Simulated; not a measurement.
Consider Bi$_{2}$Te$_{3}$ in the Bi2Te3 type structure (space group R-3m, No. 166; a = 4.387 Å, c = 30.286 Å (hexagonal axes)).

(Cell as relaxed with PBE-D3(BJ).)

Levels (PAW): PBE-D3(BJ) (420 eV, without spin-orbit coupling); PBEsol-D3(BJ) (420 eV, spin-orbit coupling left out).

Each level relaxes its own structure.

```tsv
base	PBE-D3(BJ)	PBEsol-D3(BJ)
volume per atom	33.65 Å³	31.84 Å³
lattice parameter a	4.387 Å	4.315 Å
band gap	0.26 eV	0.18 eV
```

Modification: Ge takes the place of Te on all its sites, then cell and atoms are relaxed.

```tsv
quantity	PBE-D3(BJ)	PBEsol-D3(BJ)
c/a ratio	6.233	(withheld)
volume per atom	24.53 Å³	(withheld)
band gap	zero	(withheld)
```

Q: What does PBEsol-D3(BJ) give?

A: 
- c/a ratio, PBEsol-D3(BJ): 6.297
- volume per atom, PBEsol-D3(BJ): 23.36 Å³
- band gap, PBEsol-D3(BJ): zero

PBE-D3(BJ)'s c/a ratio lies 0.064 below PBEsol-D3(BJ)'s; PBE-D3(BJ)'s volume per atom lies 1.164 Å³ above PBEsol-D3(BJ)'s (5.0 %); the two agree on the band gap. Neither level is exact; PBEsol-D3(BJ) is the comparison here, not a measurement.

Spin-orbit coupling, missing from the scalar runs, can matter with Bi and Te. Stability against distortions was not tested. As relaxed here, Bi2Ge3 is a hypothetical phase, not in the database extracts checked. All final runs are without spin polarisation. The D3 term's C6 switches between coordination references near this geometry, which can add small steps to energies. The zero or small gap of Bi2Te3 can change with the level of theory.
